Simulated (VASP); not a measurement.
# BaHfO3: band gap against strain

BaHfO3 (cubic perovskite, Pm-3m, 14.833 Å³/atom and stress up to 0.20 GPa in the relaxed cell, cube axes along x, y and z) under an engineering shear γ in the xy plane. PBE in VASP (plane waves, PAW), 600 eV, 8×8×8 Γ-centred mesh, Gaussian smearing 0.05 eV; ions are relaxed, or left where forces stay under 0.02 eV/Å, within the symmetry of each cell. Gaps are the smallest on the run's k-mesh, which can miss an edge that lies off it, without spin-orbit coupling; in all rows the valence edge lies at about 1.3 Å⁻¹ from Γ and the conduction edge at Γ.

Here s stands for strain and Eg for gap.

| strain (%) | gap (eV) |
|---|---|
| 0.00 | 3.54 |
| 0.50 | 3.52 |
| 1.00 | 3.50 |
| 1.50 | 3.47 |
| 3.00 | ? |

Fit Eg of the 4 rows that show it with a straight line. Means: s 0.75000, Eg 3.508. About the means, the sum of products is -0.057500 and the sum of squares of s is 1.2500; the slope is their ratio. Least squares gives Eg = 3.542 - 0.0460·s. Residuals (row less fit): -0.002, 0.001, 0.004, -0.003; standard error 0.004 (degrees of freedom: 2). Over these rows the gap moves by -4.6 ± 0.3 eV per unit strain.

Question: Predict the withheld Eg at s = 3.00 from the fit, and compare with the calculation.

Answer: Eg = 3.542 - 0.0460 × 3.0 = 3.404 eV. The calculation gives 3.40 eV, which the fit meets to the printed digits. The row lies outside the fitted rows, so this is an extrapolation. The scatter of the fitted rows lies at the last printed digit.

The primitive cell can neither tilt nor turn polar against its symmetry, as such crystals can under strain. Spin-orbit coupling is left out, which can shift this property for BaHfO3. Rows are the converged runs of the series near zero and its far end, less any whose ions stayed unrelaxed beside relaxed ones; series whose fitted rows scatter by over a few per cent of the range, as at a crossing or softening among them, aren't shown in this form. Most that stay on the fit to the last digits aren't either.
